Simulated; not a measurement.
HgS (F-43m) (unnamed code without spin-orbit coupling). The PBE cell:

```
CELL_PARAMETERS angstrom
      0.00000     2.99588     2.99588
      2.99588     0.00000     2.99588
      2.99588     2.99588     0.00000
ATOMIC_POSITIONS crystal
  Hg 0.00000 0.00000 0.00000
  S  0.25000 0.25000 0.25000
```

PBE and PBEsol resolve no band gap here. What does HSE06 give?

HSE06: band gap 0.41 eV (cell relaxed with PBEsol). If the better level is right, the cheaper fails in kind, and carrier masses and densities can't be taken from it.

The comparison is between levels of theory, not with measurement. Without spin-orbit coupling the gaps of crystals with these elements can be far off.

HgS (F-43m) is not the form stable at room temperature and pressure; it is a metastable, high-pressure, high- or low-temperature or hypothetical form.
